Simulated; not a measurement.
Consider a (001) superlattice of 4 unit cells of SrHfO3 and 4 of SrSnO3 (both in the cubic perovskite type), in-plane lattice that of KTaO3; the cell holds Sr8O24Hf4Sn4 (SrHfO3 and SrSnO3 held in this type, which need not be the stable form; untilted and non-polar, as the cell's symmetry holds it, where a distortion can lie lower). Offsets are the edge of SrSnO3 less that of SrHfO3.

Values marked by level come from PBE (plane waves to 420 eV, PAW); HSE06 (plane waves to 420 eV, PAW). Geometries and values that name no level are of the first. Scalar-relativistic, without spin–orbit coupling. Its k-point mesh 6×6×1, Fermi–Dirac width 0.01 eV. HSE06 ran on meshes of its own (4×4×1, 5×5×5); its edges and gaps are taken over the mesh and over extra points off it, mostly where PBE has its edges.

Question: Predict its period, gap and band alignment.

Answer: 
```
Item                                                                                       Value
-------------------------------------------------------------------------  ---------------------
period                                                                                   33.43 Å
in-plane lattice vector                                                                  4.025 Å
strain of bulk SrHfO3 held on this lattice, in plane and along the normal  -3.03 %, then +1.45 %
strain of bulk SrSnO3 held on this lattice, in plane and along the normal  -2.01 %, then +1.18 %
PBE gap of the superlattice over the mesh and listed points off it                       1.64 eV
HSE06 gap of the superlattice over the mesh and listed points off it                     3.18 eV
valence offset, SrSnO3 less SrHfO3 (PBE)                                                -0.14 eV
valence offset, SrSnO3 less SrHfO3 (HSE06 edges on the PBE line-up)                     -0.27 eV
conduction offset, SrSnO3 less SrHfO3 (HSE06 edges on the PBE line-up)                  -2.49 eV
alignment (HSE06 edges on the PBE line-up)                                   type II (staggered)
valence offset with the HSE06 line-up                                                   -0.27 eV
conduction offset with the HSE06 line-up                                                -2.49 eV
```
